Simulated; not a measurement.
# Converging zone-centre phonons against the mesh: ScAg (Pm-3m, 2 atoms in the cell)

```yaml
crystal:
  lattice:
    - [3.41084, 0.00000, 0.00000]
    - [0.00000, 3.41084, 0.00000]
    - [0.00000, 0.00000, 3.41084]
  atoms:
    - { symbol: Sc, position: [0.50000, 0.50000, 0.50000] }
    - { symbol: Ag, position: [0.00000, 0.00000, 0.00000] }
```

Computed with LDA (PW92), default PAW files made with PBE (plane waves).

Base settings: basis.ecutwfc = 420 eV; kpoints.mp_grid.grid = 10 10 10; hamiltonian.xc = lda; hamiltonian.pseudopotentials = {kind: paw} (the program's default PAW files); scf.occupations.method = fermi_dirac; scf.occupations.width = 0.1 eV.

In this ladder: phonons.method = dfpt.

Frequencies are those of the unrelaxed cell, without the LO-TO term of polar crystals.

Only quantities that move along the ladder and can be compared are tabulated.

Core times come from one kind of shared machine, to one figure; runs under 30 s give none.

The starting cell comes from a database of computed structures (which also holds hypothetical and non-ambient phases and stackings), without a prior relaxation at this level. Its lattice was rescaled by up to half a per cent. In the base run, with a pressure of about -6 GPa the cell is away from its equilibrium volume at this level.

```tsv
kpoints.mp_grid.grid	highest zone-centre frequency (cm⁻¹)	core time / last (rough)
3 3 3	145.8	–
4 4 4	151.7	–
5 5 5	149.7	–
6 6 6	148.9	–
8 8 8	151.1	–
9 9 9	149.2	–
11 11 11	149.7	0.2
14 14 14	149.4	0.3
18 18 18	149.6	0.7
22 22 22	149.6	1
```

Coarsest kpoints.mp_grid.grid that holds the highest zone-centre frequency within 1 cm⁻¹ of the last step, with all finer ones: 9 9 9; the step before is off by 1.5 cm⁻¹.

Keys are those of the program.
